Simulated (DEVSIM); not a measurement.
System: Co/ZrO2/SiO2/n-Si capacitor, at 300 K.

Layer 1 from the left is ZrO2, thickness (nm) 11.0. Layer 2 from the left is SiO2, thickness (nm) 0.950. Layer 3 from the left is Si, thickness (nm) 470, Nd (cm⁻³) 1.5e18.

Metal gate on the left, work function 5 eV. Fixed charge at the semiconductor interface 3.4e11 cm⁻² (in units of +e); interface traps 2.4e11 cm⁻² eV⁻¹, uniform in energy, neutral level at 0.7 of the gap above the valence band.

Constants are typed, rounded textbook-type inputs, not results; the design itself was drawn at random and stands for no fabricated device. Values at 300 K.

ZrO2: gap (eV) 5.7, affinity (eV) 2.6, permittivity 25. SiO2: gap (eV) 9, affinity (eV) 0.9, permittivity 3.9. Si: gap (eV) 1.124, affinity (eV) 4.05, permittivity 11.7, Nc (cm⁻³) 2.86e19, Nv (cm⁻³) 3.1e19.

DEVSIM, 1D Poisson equation in equilibrium, Boltzmann statistics, complete ionisation; no quantum confinement or tunnelling. Metal contacts follow the ideal Schottky-Mott rule: no Fermi-level pinning, no interface dipoles.

Q: What does the simulation give for the minimum of the low-frequency capacitance, the flat-band voltage, the threshold voltage (band bending 2φF)?

A: minimum of the low-frequency capacitance 0.325 μF/cm²; flat-band voltage 0.84 V; threshold voltage (band bending 2φF) -0.70 V.
